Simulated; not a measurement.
Results of dielectric-dependent PBEsol hybrid (PAW) for MoSe₂ (R3m, No. 160, 3 atoms in the cell; start mp-7581; a measured phase of this formula has another space group).

Run with plane-wave cutoff 460 eV, 10×10×10 k mesh, Fermi–Dirac smearing 0.01 eV, no spin polarisation, scalar-relativistic PAW data made under PBE.

Cell (relaxed with PBEsol):

```cif
data_MoSe2
_chemical_formula_sum 'Mo1 Se2'
_space_group_name_H-M_alt 'P 1'
_space_group_IT_number 1
_cell_length_a 6.83275
_cell_length_b 6.83275
_cell_length_c 6.83275
_cell_angle_alpha 27.705
_cell_angle_beta 27.705
_cell_angle_gamma 27.705
loop_
_space_group_symop_operation_xyz
  'x, y, z'
loop_
_atom_site_label
_atom_site_type_symbol
_atom_site_fract_x
_atom_site_fract_y
_atom_site_fract_z
_atom_site_occupancy
Mo1 Mo 0.66680 0.66680 0.66680 1
Se1 Se 0.41784 0.41784 0.41784 1
Se2 Se 0.24903 0.24903 0.24903 1
```

Problem. Predict the band gap, smallest direct gap on the k points sampled and direct gap at Γ.

Solution. 
band gap: 1.26 eV
smallest direct gap on the k points sampled: 2.07 eV
direct gap at Γ: 3.95 eV

Note: cell and atoms aren't relaxed at this level (pressure -0.9 GPa); the cell has widely spaced layers and the level no dispersion term, so their spacing and the moduli can rest on weak binding.

Spin–orbit coupling is not included.

Static lattice: no zero-point or thermal effects.

A start named mp-… is a Materials Project structure, which need not be a measured phase.
